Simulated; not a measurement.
Defect: Be vacancy in wurtzite BeO, charge state -2. Calculation: PBE, PAW (plane waves to 420 eV).

Cell of 72 host sites held at the relaxed PBE lattice; the Γ point alone; Fermi-Dirac width 0.01 eV, spin-restricted; finite-size errors left in. Energies are static. The charge state is imposed; whether it is stable for some Fermi level was not computed. Forms of the defect that were not tried may lie lower.

Barriers: single points on a 2×2×2 k-point mesh shifted by half a step along c at the bands' geometries.

Relaxed starting cell (atoms counted from 1):

```
Be35O36
1.0
    8.13542     0.00000     0.00000
   -4.06771     7.04548     0.00000
    0.00000     0.00000     8.80898
Be O
35 36
Cartesian
  1.34733   0.78382   6.60990
 -0.00957   3.08414   2.18023
 -0.01229   3.12846   6.61681
 -1.40669   5.50398   2.18024
 -1.36969   5.47951   6.61683
  4.01796   0.80877   2.18027
  4.05770   0.78900   6.61682
  2.70429   3.08411   2.18026
  2.70701   3.12844   6.61682
  1.34738   5.48080   2.19050
  1.34736   5.48081   6.60466
  6.81218   0.80881   2.18020
  6.77248   0.78904   6.61682
  5.41505   3.13230   2.18008
  5.41509   3.13233   6.61106
  4.10141   5.50400   2.18027
  4.06439   5.47951   6.61685
  0.02908   1.54497   4.38639
 -0.00180   1.56278   8.87175
 -1.35930   3.91816   4.38968
 -1.35605   3.92002   8.83279
 -2.72036   6.30713   4.38645
 -2.72033   6.27144   8.87177
  2.66564   1.54491   4.38653
  2.69652   1.56273   8.87175
  1.34737   3.90465   4.38923
  1.34735   3.91113   8.81550
 -0.01764   6.26891   4.38922
 -0.01199   6.26565   8.81552
  5.41512   1.56070   4.38970
  5.41511   1.55696   8.83279
  4.05400   3.91813   4.38970
  4.05073   3.91999   8.83280
  2.71239   6.26892   4.38922
  2.70676   6.26567   8.81550
  1.34736   0.78383   4.07718
  1.34737   0.78382   8.28602
 -0.00767   3.13442   3.88193
 -0.00508   3.15006   8.26685
 -1.36223   5.48055   3.88194
 -1.34735   5.47493   8.26682
  4.06056   0.78203   3.88197
  4.07286   0.77198   8.26682
  2.70242   3.13436   3.88198
  2.69981   3.15007   8.26681
  1.34736   5.48082   3.87244
  1.34739   5.48081   8.27207
  6.76961   0.78205   3.88193
  6.75736   0.77197   8.26685
  5.41506   3.13231   3.87287
  5.41508   3.13232   8.28267
  4.05696   5.48053   3.88195
  4.04207   5.47493   8.26687
 -0.14286   1.64419   1.61583
 -0.02920   1.57861   6.11391
 -1.35747   3.91917   1.67840
 -1.36760   3.91335   6.07490
 -2.72035   6.10851   1.61582
 -2.72036   6.23981   6.11393
  2.83762   1.64419   1.61578
  2.72393   1.57857   6.11393
  1.34737   3.91936   1.66645
  1.34737   3.91744   6.07178
 -0.00489   6.26152   1.66642
 -0.00658   6.26250   6.07178
  5.41506   1.55858   1.67839
  5.41509   1.57030   6.07490
  4.05219   3.91916   1.67845
  4.06232   3.91334   6.07491
  2.69960   6.26155   1.66645
  2.70130   6.26253   6.07177
```
Cell charge -2.

End state 1 differs by these moves (Å; atoms that move under 0.08 Å are left out):

```csv
atom,element,Δx,Δy,Δz
19,Be,0.04,-0.02,-0.09
23,Be,0.00,0.04,-0.09
25,Be,-1.31,-0.76,2.12
36,O,-0.02,-0.01,-0.17
37,O,-0.13,-0.08,-0.07
43,O,0.12,-0.06,-0.05
45,O,0.00,0.14,-0.05
54,O,0.13,-0.07,0.06
58,O,0.00,0.15,0.06
60,O,-0.13,-0.08,0.26
```

### Question
What is the computed forward and backward barriers to end state 1 (PBE, PAW)?

### Answer
forward 1.54 eV, backward 1.54 eV; at the saddle point atom 25 has neighbours O at 1.45, O at 1.52 Å. The saddle point's order was not checked.

End state 2 differs by these moves (Å; atoms that move under 0.08 Å are left out):

| atom | element | Δx | Δy | Δz |
|---|---|---|---|---|
| 2 | Be | -0.04 | 0.07 | 0.00 |
| 4 | Be | -1.31 | 2.28 | 0.00 |
| 6 | Be | 0.04 | -0.07 | 0.00 |
| 36 | O | 0.00 | 0.00 | -0.20 |
| 40 | O | 0.00 | 0.00 | 0.20 |
| 54 | O | 0.14 | -0.07 | 0.06 |
| 56 | O | -0.01 | -0.16 | -0.06 |
| 58 | O | -0.13 | 0.23 | 0.00 |
| 60 | O | -0.13 | -0.07 | 0.05 |
| 64 | O | 0.13 | 0.08 | -0.05 |

### Question
What is the computed forward and backward barriers to end state 2 (PBE, PAW)?

### Answer
forward 1.73 eV, backward 1.73 eV; at the saddle point atom 4 has neighbours Be at 2.15; O at 1.49, 2 O at 1.90, 2 O at 2.07 Å. The saddle point's order was not checked, and it lies on a symmetry element of the cell, where a band can be held.

End state 3 differs by these moves (Å; atoms that move under 0.08 Å are left out):

| atom | element | Δx | Δy | Δz |
|---|---|---|---|---|
| 2 | Be | 0.01 | 0.05 | 0.09 |
| 8 | Be | -0.01 | 0.05 | 0.09 |
| 10 | Be | 0.00 | -0.01 | 0.08 |
| 18 | Be | -0.04 | 0.07 | 0.00 |
| 24 | Be | 0.04 | 0.07 | 0.00 |
| 26 | Be | 0.00 | -3.12 | -2.17 |
| 36 | O | 0.00 | 0.00 | -0.20 |
| 38 | O | -0.14 | -0.08 | -0.06 |
| 44 | O | 0.14 | -0.08 | -0.06 |
| 46 | O | 0.00 | 0.16 | -0.05 |
| 54 | O | 0.14 | -0.09 | 0.05 |
| 58 | O | 0.00 | 0.16 | 0.06 |
| 60 | O | -0.14 | -0.09 | 0.05 |
| 63 | O | 0.00 | 0.00 | 0.21 |

### Question
Give the forward and backward barriers to end state 3 at the level PBE, PAW.

### Answer
forward 3.09 eV, backward 3.09 eV; at the saddle point atom 26 has neighbours 2 Be at 2.06, 2 Be at 2.07; O at 1.59, 2 O at 1.67 Å. The saddle point's order was not checked, and it lies on a symmetry element of the cell, where a band can be held.
